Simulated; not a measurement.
These are PBE (plane waves to 420 eV, PAW) values and carry that method's errors.

Electrostatic potential energy of an electron, averaged over planes parallel to the surface, in eV from the Fermi level, for a constructed model of the (110) surface of bcc W, a layer of Fe in place of the third plane from the top (bottom of the slab: a bare face, its two planes held):

| z (Å) | V (eV) |
|---|---|
| 3.66 | 4.91 |
| 3.94 | 4.91 |
| 4.22 | 4.91 |
| 4.50 | 4.90 |
| 4.78 | 4.89 |
| 5.06 | 4.86 |
| 5.34 | 4.81 |
| 5.62 | 4.71 |
| 5.91 | 4.51 |
| 6.19 | 4.11 |
| 6.47 | 3.32 |
| 6.75 | 1.79 |
| 7.03 | -1.16 |
| 7.31 | -7.19 |
| 7.59 | -14.97 |
| 7.88 | -20.44 |
| 8.16 | -21.13 |
| 8.44 | -16.79 |
| 8.72 | -9.41 |
| 9.00 | -3.48 |
| 9.28 | -2.84 |
| 9.56 | -7.70 |
| 9.84 | -15.39 |
| 10.12 | -20.97 |
| 10.41 | -21.67 |
| 10.69 | -17.22 |
| 10.97 | -9.71 |
| 11.25 | -3.72 |
| 11.53 | -3.06 |
| 11.81 | -7.94 |
| 12.09 | -15.51 |
| 12.38 | -20.89 |
| 12.66 | -21.42 |
| 12.94 | -16.87 |
| 13.22 | -9.37 |
| 13.50 | -3.43 |
| 13.78 | -3.08 |
| 14.06 | -7.81 |
| 14.34 | -12.62 |
| 14.62 | -14.00 |
| 14.91 | -11.28 |
| 15.19 | -5.93 |
| 15.47 | -2.42 |
| 15.75 | -4.72 |
| 16.03 | -11.70 |
| 16.31 | -18.73 |
| 16.59 | -21.92 |
| 16.88 | -19.83 |
| 17.16 | -13.43 |
| 17.44 | -6.21 |
| 17.72 | -3.34 |
| 18.00 | -6.68 |
| 18.28 | -13.91 |
| 18.56 | -19.88 |
| 18.84 | -21.41 |
| 19.12 | -17.77 |
| 19.41 | -10.53 |
| 19.69 | -3.30 |
| 19.97 | 0.71 |
| 20.25 | 2.68 |
| 20.53 | 3.71 |
| 20.81 | 4.23 |
| 21.09 | 4.49 |
| 21.38 | 4.63 |
| 21.66 | 4.69 |
| 21.94 | 4.73 |
| 22.22 | 4.74 |
| 22.50 | 4.75 |
| 22.78 | 4.75 |
| 23.06 | 4.76 |

Slab: 6 atoms, 10.9 Å thick at the start with caps and adatoms (thin: gaps and levels are the slab's own); k 14x14x1, smearing 0.1 eV, dipole-corrected; 2 atoms held, the rest relaxed; start symmetry kept, larger cells not searched; spin-polarised, ending with about 2.0 μB a cell; orders that need a larger cell were not tried, no spin-orbit, no U. In PBE it is, or lies within 0.01 eV a 1x1 cell of, the lowest of the 2 structures of its composition computed so far; larger cells were not tried.

Inside the slab the curve is that of the smoothed PAW potential, so the depths of its wells depend on the PAW potentials used; the levels in the vacuum don't hang on that smoothing.

The vacuum level lies 4.76 eV above the Fermi level over the top face and 4.91 eV above it under the bottom face.
